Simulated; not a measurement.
zinc blende CdSe, (111) cell, strained to InP (CdSe held in this type, which need not be the stable form; held in plane at the lattice of InP): strain -3.81 and -3.81 % in plane, +3.19 % along the normal after relaxing.

```xyz
6
Lattice="4.2144 0.0000 0.0000 -2.1072 3.6497 0.0000 0.0000 0.0000 11.0747" Properties=species:S:1:pos:R:3 pbc="T T T"
Cd     0.0000     0.0000     0.0530
Se     0.0000     0.0000     2.7156
Cd     0.0000     2.4332     3.7446
Se     0.0000     2.4332     6.4072
Cd     2.1072     1.2166     7.4362
Se     2.1072     1.2166    10.0987
```

Methods: PBE (plane waves to 420 eV, PAW); r2SCAN (plane waves to 500 eV, PAW); PBE with spin-orbit coupling (plane waves to 420 eV, PAW); HSE06 (plane waves to 420 eV, PAW); HSE06 with spin-orbit coupling (plane waves to 420 eV, PAW). Geometries and values that name no level are of the first. Values not marked SOC have no spin–orbit coupling; PBE gaps are too small against experiment. Its k-point mesh 9×9×3, Fermi–Dirac width 0.01 eV. HSE06 ran on meshes of its own (6×6×2); its edges and gaps are taken over the mesh and over extra points off it, mostly where PBE has its edges.

All levels ran on one geometry.

```csv
level,mesh,gap (eV),valence edge over the mean potential (eV),conduction edge (eV)
PBE,9×9×3,0.42,0.80,1.22
r2SCAN,9×9×3,0.89,0.51,1.40
HSE06,6×6×2,…,…,…
PBE+SOC,9×9×3,0.30,0.92,1.22
HSE06+SOC,6×6×2,…,…,…
```

Problem. What belongs in the gaps?

Solution. 
- HSE06, gap (eV): 1.34
- HSE06, valence edge over the mean potential (eV): 0.23
- HSE06, conduction edge (eV): 1.56
- HSE06+SOC, gap (eV): 1.19
- HSE06+SOC, valence edge over the mean potential (eV): 0.37
- HSE06+SOC, conduction edge (eV): 1.56
